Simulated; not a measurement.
**MoS2: response to strain and stress**

The parent structure is MoS2 in the 3R-MoS2 type structure (space group R3m, No. 160; layered, stacked along the Cartesian z axis).

```
MoS2
1.0
    1.57655     0.91022     5.99710
   -1.57655     0.91022     5.99710
    0.00000    -1.82045     5.99710
Mo S
1 2
Direct
  0.00002   0.00002   0.00002
  0.75355   0.75355   0.75355
  0.57974   0.57974   0.57974
```

Cartesian axes are those of the cell as printed.

Strains are applied to the cell and any free atomic positions relax; under biaxial strain the out-of-plane vector relaxes too; under stress the whole cell relaxes.

Level of theory: Kohn–Sham DFT with the PBE-D3(BJ) functional, run with PAW and 420 eV plane waves, no spin-orbit coupling.

Candidates:
(a) uniaxial stress, 5 GPa compression along z
(b) biaxial strain −3.33 %, plane normal [001], relaxed out of plane
(c) uniaxial strain ε_xx = +0.25 %

Before the change:

| Item | Result |
|---|---|
| Band gap | 0.77 eV |

### Question
Order them by band gap, highest first.

### Answer
(b) biaxial strain −3.33 %, plane normal [001], relaxed out of plane (0.90 eV), (c) uniaxial strain ε_xx = +0.25 % (0.77 eV), (a) uniaxial stress, 5 GPa compression along z (0.45 eV)

Stability under load was not tested beyond the relaxation.
